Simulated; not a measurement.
The reference is CuI in the zinc blende structure (space group F-43m, No. 216).

```
CuI
1.0
    0.00000     2.96965     2.96965
    2.96965     0.00000     2.96965
    2.96965     2.96965     0.00000
I Cu
1 1
Direct
  0.75000   0.75000   0.75000
  0.00000   0.00000   0.00000
```

Cartesian axes are those of the cell as printed.

The values are results of PBEsol, spin-orbit coupling left out, not measurements.

One thing is altered: tensor shear ε_xz = −3.27 % (engineering shear γ = -0.0654), atoms relaxed at fixed cell.

Problem. Predict the stress tensor and what it implies for the stiffness.

Solution. Stress of the strained cell less that of the base (GPa, compression positive):
```
  -0.01    0.00    1.59
   0.00    0.00    0.00
   1.59    0.00   -0.01
```

Then −Δσ/γ with γ = 2ε = -0.0654 gives secant stiffness values (nonlinear terms included at this strain): C55 ≈ 24 GPa.

As a check, the harmonic strain energy −½ V₀ Δσ:ε is 8.5 meV/atom; the computed energy rise is 8.4 meV/atom.

No phonon test of stability was made. All final runs are without spin polarisation.
